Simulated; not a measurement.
A structure of (PbSe)7/(KCl)7 rock salt (110) superlattice on KCl off equilibrium:

```xyz
28
Lattice="4.5113 0.0000 0.0000 0.0000 6.3800 0.0000 0.0000 0.0000 30.8642" Properties=species:S:1:pos:R:3 pbc="T T T"
Pb     0.0000     0.0000     0.0000
Se     0.0000     3.1900     0.0000
Pb     2.2557     3.1900     2.1535
Se     2.2557     0.0000     2.1535
Pb     0.0000     0.0000     4.3070
Se     0.0000     3.1900     4.3070
Pb     2.2557     3.1900     6.4605
Se     2.2557     0.0000     6.4605
Pb     0.0000     0.0000     8.6140
Se     0.0000     3.1900     8.6140
Pb     2.2557     3.1900    10.7675
Se     2.2557     0.0000    10.7675
Pb     0.0000     0.0000    12.9210
Se     0.0000     3.1900    12.9210
K      2.2557     3.1900    15.1255
Cl     2.2557     0.0000    15.1255
K      0.0000     0.0000    17.3812
Cl     0.0000     3.1900    17.3812
K      2.2557     3.1900    19.6369
Cl     2.2557     0.0000    19.6369
K      0.0000     0.0000    21.8926
Cl     0.0000     3.1900    21.8926
K      2.2557     3.1900    24.1482
Cl     2.2557     0.0000    24.1482
K      0.0000     0.0000    26.4039
Cl     0.0000     3.1900    26.4039
K      2.2557     3.1900    28.6596
Cl     2.2557     0.0000    28.6596
```

Level of theory: PBE (plane waves to 420 eV, PAW). Spin–orbit coupling is left out. Its k-point mesh 7×5×1, Fermi–Dirac width 0.01 eV.

Problem. What forces act on the atoms (eV/Å, in the order given), and what is the pressure?

Solution. 
```json
[
 {"atom": "Pb1", "Fx": "0.000", "Fy": "0.000", "Fz": "0.442"},
 {"atom": "Se2", "Fx": "0.000", "Fy": "0.000", "Fz": "0.437"},
 {"atom": "Pb3", "Fx": "0.000", "Fy": "0.000", "Fz": "-0.337"},
 {"atom": "Se4", "Fx": "0.000", "Fy": "0.000", "Fz": "-0.376"},
 {"atom": "Pb5", "Fx": "0.000", "Fy": "0.000", "Fz": "0.124"},
 {"atom": "Se6", "Fx": "0.000", "Fy": "0.000", "Fz": "0.125"},
 {"atom": "Pb7", "Fx": "0.000", "Fy": "0.000", "Fz": "0.000"},
 {"atom": "Se8", "Fx": "0.000", "Fy": "0.000", "Fz": "0.000"},
 {"atom": "Pb9", "Fx": "0.000", "Fy": "0.000", "Fz": "-0.124"},
 {"atom": "Se10", "Fx": "0.000", "Fy": "0.000", "Fz": "-0.125"},
 {"atom": "Pb11", "Fx": "0.000", "Fy": "0.000", "Fz": "0.337"},
 {"atom": "Se12", "Fx": "0.000", "Fy": "0.000", "Fz": "0.376"},
 {"atom": "Pb13", "Fx": "0.000", "Fy": "0.000", "Fz": "-0.442"},
 {"atom": "Se14", "Fx": "0.000", "Fy": "0.000", "Fz": "-0.437"},
 {"atom": "K15", "Fx": "0.000", "Fy": "0.000", "Fz": "0.252"},
 {"atom": "Cl16", "Fx": "0.000", "Fy": "0.000", "Fz": "0.029"},
 {"atom": "K17", "Fx": "0.000", "Fy": "0.000", "Fz": "0.056"},
 {"atom": "Cl18", "Fx": "0.000", "Fy": "0.000", "Fz": "0.078"},
 {"atom": "K19", "Fx": "0.000", "Fy": "0.000", "Fz": "-0.010"},
 {"atom": "Cl20", "Fx": "0.000", "Fy": "0.000", "Fz": "-0.016"},
 {"atom": "K21", "Fx": "0.000", "Fy": "0.000", "Fz": "0.000"},
 {"atom": "Cl22", "Fx": "0.000", "Fy": "0.000", "Fz": "0.000"},
 {"atom": "K23", "Fx": "0.000", "Fy": "0.000", "Fz": "0.010"},
 {"atom": "Cl24", "Fx": "0.000", "Fy": "0.000", "Fz": "0.016"},
 {"atom": "K25", "Fx": "0.000", "Fy": "0.000", "Fz": "-0.056"},
 {"atom": "Cl26", "Fx": "0.000", "Fy": "0.000", "Fz": "-0.078"},
 {"atom": "K27", "Fx": "0.000", "Fy": "0.000", "Fz": "-0.252"},
 {"atom": "Cl28", "Fx": "0.000", "Fy": "0.000", "Fz": "-0.029"}
]
```

Pressure: -0.62 GPa.
